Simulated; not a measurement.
Consider the following.

```yaml
crystal:
  lattice:
    - [4.10678, 0.00000, 0.00000]
    - [0.00000, 4.10678, 0.00000]
    - [0.00000, 0.00000, 4.10678]
  atoms:
    - { symbol: Sr, position: [0.50000, 0.50000, 0.50000] }
    - { symbol: Sn, position: [0.00000, 0.00000, 0.00000] }
    - { symbol: O, position: [0.50000, 0.00000, 0.00000] }
    - { symbol: O, position: [0.00000, 0.50000, 0.00000] }
    - { symbol: O, position: [0.00000, 0.00000, 0.50000] }
```

Method: PBE, rigid bands (plane waves, PAW, scalar-relativistic). Condition of this run: functional PBE, cell relaxed with it. Geometry: cell and atoms relaxed with PBE.

Question: Predict the electron conductivity mass (n e² τ/σ) at 300 K, by direction if it differs.

Answer: 0.188 mₑ.

Question: Predict the hole conductivity mass (n e² τ/σ) at 300 K, by direction if it differs.

Answer: 1.98 mₑ.

Question: And the band gap?

Answer: 1.02 eV at this level; semilocal functionals usually fall short of the measured gap.

Rigid bands, one relaxation time for all states, no polarons. Spin-orbit coupling is left out; where it splits the top of the valence band it changes the hole mass and lowers the gap by about a third of the splitting.

Formula and space group known from diffraction (Crystallography Open Database), not checked to be the room-temperature form: SrSnO3 (Pm-3m).
